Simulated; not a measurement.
Functionals compared on the (11-22) surface of hcp Os in its 1x1 cell, outermost plane spacing 1.16 Å in the ideal cut, in the program (plane waves, PAW). The structure was relaxed with PBE; the other rows are single points on it, each with its references at the same level. Cutoff 420 eV (500 eV for r2SCAN).

Set-up: 20 atoms, 10.5 Å thick at the start (thin: gaps and levels are the slab's own); mesh 8x7x1; 0.1 eV smearing; dipole correction on; all atoms relaxed; start symmetry kept, larger cells not searched; no spin, no spin-orbit, no U. These notes are the PBE run's.

```tsv
functional	surface energy (J/m²)	work function of the top face (eV)	rough cost of the single point
PBE	3.81	4.94	–
LDA	4.42	5.27	about 6 core-minutes (a rough figure)
PBEsol	4.28	5.05	roughly 6 core-minutes
RPBE	3.57	4.79	very roughly 6 core-minutes
r2SCAN	___	___	very roughly 10 core-minutes
```

Q: Complete the blanks.

A: 
- r2SCAN, surface energy (J/m²): 4.10
- r2SCAN, work function of the top face (eV): 4.98

The program is an electronic-structure code.
